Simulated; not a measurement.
What uniaxial stress, 3 GPa tension along z does to Ag

The reference is Ag in the fcc (Cu type) structure (space group Fm-3m, No. 225; a = 4.149 Å). Axes: x, y, z lie along the cube axes.

Modification: uniaxial stress, 3 GPa tension along z, with the cell and atoms free to relax against it.

All numbers come from an electronic-structure code, PBE, PAW, cutoff 420 eV, spin-orbit coupling left out. k-mesh 19×19×19 (Γ-centred); smearing 0.05 eV (Fermi–Dirac).

```csv
quantity,base,changed,shift
volume per atom,17.85 Å³,18.12 Å³,+0.27 Å³
space group,Fm-3m (No. 225),I4/mmm (No. 139),–
shortest interatomic distance,2.933 Å,2.863 Å,-0.070 Å
energy relative to the base (free energy F),0 meV/atom,+9.1 meV/atom,+9.1 meV/atom
band gap,zero,zero,–
"strain response (xx, yy, zz) (rough)",–,"(−2.40, −2.40, +6.54) %",–
```

Without a gap, meshes like the base's 19×19×19 leave anisotropic stresses uncertain by several tenths of a GPa, and small strain energies with them. Beyond what the load breaks, stability against distortions was not tested.
